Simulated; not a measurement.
**A computed series for TlCl: response to strain**

Consider TlCl in the CsCl type structure (space group Pm-3m, No. 221; a = 3.769 Å). Axes: x, y, z lie along the cube axes.

Strains are applied to the cell and any free atomic positions relax; under biaxial strain the out-of-plane vector relaxes too.

The values are results of PBEsol (PAW, no spin-orbit coupling), not measurements.

```json
[
 {"biaxial strain, plane normal [001], relaxed out of plane (%)": "0", "out-of-plane strain (%)": "0.00"},
 {"biaxial strain, plane normal [001], relaxed out of plane (%)": "0.5", "out-of-plane strain (%)": "?"},
 {"biaxial strain, plane normal [001], relaxed out of plane (%)": "1", "out-of-plane strain (%)": "-0.88"},
 {"biaxial strain, plane normal [001], relaxed out of plane (%)": "1.5", "out-of-plane strain (%)": "-1.29"},
 {"biaxial strain, plane normal [001], relaxed out of plane (%)": "2", "out-of-plane strain (%)": "-1.68"},
 {"biaxial strain, plane normal [001], relaxed out of plane (%)": "2.5", "out-of-plane strain (%)": "-2.05"},
 {"biaxial strain, plane normal [001], relaxed out of plane (%)": "3", "out-of-plane strain (%)": "-2.41"}
]
```

Question: Fit ε⊥ = −νε + γε² (strains in %) to the rows shown and predict the withheld row.

Answer: Least squares on the printed values gives ν = 0.92 (the biaxial Poisson response) and γ = 0.038 (largest residual 0.00 %); this predicts -0.45 %, and the run gives -0.45 %, in agreement.

Whether these cells are dynamically stable was not tested.
